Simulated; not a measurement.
Defect: interstitial In in silicon, charge state +1. These are PBE, PAW (plane waves to 420 eV) values and carry that method's errors.

64-site cell at the relaxed PBE lattice, a 2×2×2 k-point mesh shifted by half a step, smearing 0.01 eV, spin-restricted, no finite-size correction. Static, classical nuclei. The charge state is imposed; whether it is stable for some Fermi level was not computed. Sites that were not tried may lie lower.

Barriers: single points on a 3×3×3 k-point mesh shifted by half a step at the bands' geometries.

Relaxed starting cell (atoms counted from 1):

```
CELL_PARAMETERS angstrom
     10.94000     0.00000     0.00000
      0.00000    10.94000     0.00000
      0.00000     0.00000    10.94000
ATOMIC_POSITIONS crystal
  Si 0.89581 0.89535 0.14431
  Si 0.00140 0.00094 0.74906
  Si 0.00142 0.49991 0.25018
  Si 0.00104 0.50239 0.75169
  Si 0.50037 0.00096 0.25018
  Si 0.50284 0.00058 0.75169
  Si 0.50290 0.50244 0.24985
  Si 0.50109 0.50064 0.74987
  Si 0.12590 0.37534 0.12546
  Si 0.12734 0.38075 0.63003
  Si 0.13072 0.86777 0.11697
  Si 0.12592 0.87625 0.62448
  Si 0.62563 0.37601 0.12573
  Si 0.62703 0.37618 0.62538
  Si 0.62251 0.87495 0.12401
  Si 0.62558 0.87644 0.62528
  Si 0.00178 0.25107 0.99835
  Si 0.00098 0.25926 0.50843
  Si 0.00174 0.74403 0.99310
  Si 0.00177 0.74907 0.50034
  Si 0.50020 0.25144 0.00102
  Si 0.50233 0.25145 0.50074
  Si 0.49916 0.74946 0.99871
  Si 0.50018 0.75180 0.50065
  Si 0.15705 0.15659 0.40566
  Si 0.12611 0.12565 0.87410
  Si 0.12618 0.62484 0.37496
  Si 0.13035 0.62263 0.87181
  Si 0.62531 0.12571 0.37496
  Si 0.62309 0.12989 0.87181
  Si 0.62315 0.62268 0.37908
  Si 0.62578 0.62533 0.87461
  Si 0.25152 0.00132 0.99837
  Si 0.25971 0.00051 0.50844
  Si 0.25190 0.49974 0.00101
  Si 0.25192 0.50186 0.50075
  Si 0.74449 0.00127 0.99309
  Si 0.74954 0.00130 0.50034
  Si 0.74991 0.49871 0.99870
  Si 0.75226 0.49972 0.50065
  Si 0.38126 0.38079 0.37619
  Si 0.37662 0.37616 0.87582
  Si 0.37577 0.87626 0.37465
  Si 0.37643 0.87642 0.87441
  Si 0.87672 0.37531 0.37465
  Si 0.87688 0.37598 0.87441
  Si 0.86819 0.86771 0.37952
  Si 0.87533 0.87486 0.87118
  Si 0.25979 0.25934 0.24963
  Si 0.25190 0.25144 0.75114
  Si 0.25151 0.74914 0.25056
  Si 0.25190 0.75180 0.74890
  Si 0.74960 0.25105 0.25055
  Si 0.75226 0.25144 0.74890
  Si 0.74447 0.74400 0.25033
  Si 0.74989 0.74944 0.74797
  Si 0.37580 0.12544 0.12546
  Si 0.38120 0.12688 0.63002
  Si 0.37646 0.62517 0.12573
  Si 0.37664 0.62657 0.62538
  Si 0.86822 0.13027 0.11695
  Si 0.87671 0.12546 0.62447
  Si 0.87541 0.62204 0.12401
  Si 0.87690 0.62512 0.62528
  In 0.02828 0.02784 0.27710
```
Cell charge +1.

End state 1 differs by these moves (Å; atoms that move under 0.08 Å are left out):

| atom | element | Δx | Δy | Δz |
|---|---|---|---|---|
| 1 | Si | 0.81 | 0.81 | 0.82 |
| 25 | Si | 0.82 | 0.82 | 0.81 |
| 65 | In | 0.77 | 0.77 | 0.77 |

Question: Estimate the forward and backward barriers to end state 1 that PBE, PAW returns for this input.

Answer: forward 0.42 eV, backward 0.42 eV; at the saddle point atom 25 has neighbours In at 2.52; 3 Si at 2.40, 2 Si at 2.96, Si at 2.96 Å. The program found a first-order saddle point.
